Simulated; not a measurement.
## A computed series for AgCl: response to strain

Start from AgCl in the rock salt structure (space group Fm-3m, No. 225).

```yaml
crystal:
  lattice:
    - [0.00000, 2.72374, 2.72374]
    - [2.72374, 0.00000, 2.72374]
    - [2.72374, 2.72374, 0.00000]
  atoms:
    - { symbol: Ag, position: [0.00000, 0.00000, 0.00000] }
    - { symbol: Cl, position: [0.50000, 0.50000, 0.50000] }
```

Strains are applied to the cell and any free atomic positions relax.

Calculations: PBEsol, PAW, 420 eV (without spin-orbit coupling).

| variant | band gap | smallest direct gap | volume per atom |
|---|---|---|---|
| base | 0.72 eV | 3.03 eV | 20.21 Å³ |
| isotropic strain −2.50 % | 0.74 eV | ___ | 18.73 Å³ |
| isotropic strain −2.00 % | 0.73 eV | 3.27 eV | 19.02 Å³ |
| isotropic strain −1.50 % | 0.73 eV | 3.21 eV | 19.31 Å³ |
| isotropic strain −1.00 % | 0.73 eV | 3.14 eV | 19.61 Å³ |
| isotropic strain +0.50 % | 0.73 eV | 2.97 eV | 20.51 Å³ |
| isotropic strain +1.00 % | 0.73 eV | 2.92 eV | 20.82 Å³ |
| isotropic strain +1.50 % | 0.73 eV | 2.87 eV | 21.13 Å³ |
| isotropic strain +2.00 % | 0.73 eV | 2.82 eV | 21.44 Å³ |
| isotropic strain +2.50 % | 0.74 eV | 2.78 eV | 21.76 Å³ |

**Question.** Some entries are withheld; estimate them.

**Answer.** 
- isotropic strain −2.50 %, smallest direct gap: 3.34 eV

Whether these cells are dynamically stable was not tested.
